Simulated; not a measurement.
The reference is C in the diamond structure (space group Fd-3m, No. 227).

```
C
1.0
    0.00000     1.78579     1.78579
    1.78579     0.00000     1.78579
    1.78579     1.78579     0.00000
C
2
Direct
  0.00000   0.00000   0.00000
  0.25000   0.25000   0.25000
```

Cartesian axes are those of the cell as printed.

All numbers come from DFT with PBE, PAW potentials and a 420 eV plane-wave cutoff, spin-orbit coupling left out.

Modification: a pure shear with ε_xy = ε_yx = 0.0171; the atoms relax in the strained cell.

Question: Predict the stress tensor and what it implies for the stiffness.

Answer: Stress of the strained cell less that of the base (GPa, compression positive):
```
   0.79  -19.09    0.00
 -19.09    0.79    0.00
   0.00    0.00    0.08
```

Then −Δσ/γ with γ = 2ε = 0.0342 gives secant stiffness values (nonlinear terms included at this strain): C66 ≈ 558 GPa.

As a check, the harmonic strain energy −½ V₀ Δσ:ε is 12 meV/atom; the computed energy rise is 12 meV/atom.

No phonon test of stability was made.
